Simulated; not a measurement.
GeSe₂ (I-42d, No. 122, 6 atoms in the cell; start mp-10074), treated with G0W0@PBEsol (plane waves, hard PAW, contour deformation).

The cell is the one relaxed with PBEsol. Conventional cell: a = 5.8004 Å, b = 5.8004 Å, c = 9.5880 Å, α = 90.00°, β = 90.00°, γ = 90.00°.

The quasiparticle gap at Γ at a fixed k mesh 2×2×2:

```tsv
response cutoff	value (eV)
105 eV, 724 empty bands	2.548
140 eV, 1115 empty bands	2.543
175 eV, 1558 empty bands	2.538
210 eV, 2048 empty bands	2.535
```

Task: Taking the value to converge with the response cutoff E as E^(−3/2), extrapolate from the last two rows.

Result: With y = y∞ + c/w and weights w = 2315 and 3043 for the last two rows, y∞ = (w2 y2 − w1 y1)/(w2 − w1) = (3043 × 2.535 − 2315 × 2.538)/728 = 2.525 eV, which lies 0.010 beyond the last row. Successive pairs of rows give 2.534, 2.525, 2.525. The limit also hangs on the law assumed, so its last digits aren't firm.

The other settings are not extrapolated, so this is the limit in one setting alone.

At the last cutoff the smallest gap on this mesh is 2.25 eV, with an edge away from Γ.

Spin–orbit coupling is not included.

Note: filled d or f shells below the valence bands can shift G0W0 gaps through exchange with them, which wasn't tested here.

A start named mp-… is a Materials Project structure, which need not be a measured phase.

The program is a first-principles code.
